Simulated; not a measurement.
The (101) surface of tetragonal CuAl2 in its 1x1 cell (cut with top plane Al, bottom plane Al), outermost plane spacing 0.35 Å in the ideal cut

Calculation: PBE (plane waves to 420 eV, PAW).

Slab: 18 atoms, Al12Cu6, 10.2 Å thick at the start (thin: gaps and levels are the slab's own); k 8x8x1, smearing 0.1 eV, dipole-corrected; all atoms relaxed; symmetry of the start imposed; no spin, no spin-orbit, no U.

The surface energy (mean of both faces) is 1.13 J/m², the surface energy before relaxation is 1.18 J/m² and the work function of the top face is 4.45 eV. The energy released by relaxation is 0.16 eV and the cost comes out as about 20 core-minutes (a rough figure).
